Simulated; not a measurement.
Unnamed-code run on HfO2 (Imm2, 3 atoms in the cell): self-consistent single point.

Method of the run: PBE (plane waves, PAW; the unnamed code).

The change in words: 1 x 1 x 1 supercell, one O atom moved by 0.02 angstrom along z. Imm2 is only the symmetry left by this shift. The reference is cubic fluorite HfO2 (Fm-3m), the high-temperature form; at room conditions HfO2 is monoclinic. Reference geometry:
```
CELL_PARAMETERS angstrom
      0.00000     2.53238     2.53238
      2.53238     0.00000     2.53238
      2.53238     2.53238     0.00000
ATOMIC_POSITIONS crystal
  Hf 0.00000 0.00000 0.00000
  O  0.25000 0.25000 0.25000
  O  0.75000 0.75000 0.75000
```

Reference input (self-consistent single point, DFT, PBE, plane waves, default PAW files): basis.ecutwfc = 420 eV; kpoints.mp_grid.grid = 8 8 8; hamiltonian.xc = pbe; hamiltonian.pseudopotentials = {kind: paw} (the program's default PAW files); scf.occupations.method = fermi_dirac; scf.occupations.width = 0.02 eV. This run's input differs from it in these lines:

Unnamed-code input:
```diff
@@ -9,3 +9,3 @@
     - { symbol: O, position: [0.25000000, 0.25000000, 0.25000000] }
-    - { symbol: O, position: [0.75000000, 0.75000000, 0.75000000] }
+    - { symbol: O, position: [0.75394900, 0.75394900, 0.74605100] }
 basis:
```

Output, abridged:

```
SCF iter   1: F=—  HF=-16861.397263 eV  |F-HF|=—  |Δ(HF+E_count)|=         —  Δρ=2.46e-3  dr2=1.38e-3  ethr=1.77e-3  ⟨swp⟩=5.0  Hψ=8217  notcnv=0
all-band conjugate gradients solve this SCF's bands
preconditioner: auto → none
SCF iter   2: F=—  HF=-16861.398230 eV  |F-HF|=—  |Δ(HF+E_count)|=   9.66e-4  Δρ=1.82e-3  dr2=7.31e-4  ethr=3.63e-6  ⟨swp⟩=2.1  Hψ=4914  notcnv=0
SCF iter   3: F=—  HF=-16861.398168 eV  |F-HF|=—  |Δ(HF+E_count)|=   6.11e-5  Δρ=7.16e-4  dr2=6.57e-5  ethr=1.92e-6  ⟨swp⟩=2.0  Hψ=3451  notcnv=0
SCF iter   4: F=—  HF=-16861.398274 eV  |F-HF|=—  |Δ(HF+E_count)|=   1.05e-4  Δρ=9.20e-5  dr2=1.94e-6  ethr=1.73e-7  ⟨swp⟩=2.0  Hψ=3991  notcnv=0
SCF iter   5: F=—  HF=-16861.398273 eV  |F-HF|=—  |Δ(HF+E_count)|=   7.31e-7  Δρ=5.49e-5  dr2=6.33e-7  ethr=5.10e-9  ⟨swp⟩=2.2  Hψ=3998  notcnv=0
SCF iter   6: F=—  HF=-16861.398273 eV  |F-HF|=—  |Δ(HF+E_count)|=   9.85e-8  Δρ=2.79e-5  dr2=1.26e-7  ethr=1.66e-9  ⟨swp⟩=2.6  Hψ=3333  notcnv=0
SCF iter   7: F=-16861.398273 eV  HF=-16861.398273 eV  |F-HF|=7.08e-8  |Δ(HF+E_count)|=   3.41e-8  Δρ=1.69e-5  dr2=8.25e-8  ethr=2.63e-10  ⟨swp⟩=4.8  Hψ=8783  notcnv=0
SCF 1 converged in 7 iterations: F = -16861.398273 eV  dr2 = 8.25e-8
Free energy (F): -16861.398273 eV
Internal energy: -16861.398273 eV  (E = F + TS)
E sigma→0 (E₀):  -16861.398273 eV
Fermi energy:    18.020194 eV
--- Forces (eV/Å), atoms counted from 1 ---
  atom   1  Hf    -0.00000000     0.00000000     0.05551726
  atom   2  O      0.00000000     0.00000000     0.17000245
  atom   3  O     -0.00000000    -0.00000000    -0.22551586
--- Stress (GPa, compression-positive) ---
        4.986648       0.764859       0.000000
        0.764859       4.986648       0.000000
        0.000000       0.000000       5.024032
  P = ⅓ Tr σ = 4.9991 GPa (49.991 kbar)
  The stress holds the Pulay correction. Without it, at fixed plane waves, as pw.x and ABINIT print it: P = 4.1034 GPa
```

The run converged in 7 iterations. Against the reference run the free energy is nearly the same (within 1 meV/atom), the pressure moves little (4.97 to 5.00 GPa), the largest force goes from 0.000 to 0.226 eV/Å and the gap on the mesh hardly changes (3.794 to 3.793 eV).

The starting cell has typed, rounded lattice constants, without a prior relaxation at this level. Its lattice was rescaled by up to half a per cent. For this run, on top of that: 1 x 1 x 1 supercell, one O atom moved by 0.02 angstrom along z. Spin-orbit coupling is off. With a pressure of about 5 GPa the cell is away from its equilibrium volume at this level. The unnamed code's pressure includes its estimate of the finite-basis (Pulay) stress. Without the estimate this run gives 4.10 GPa.
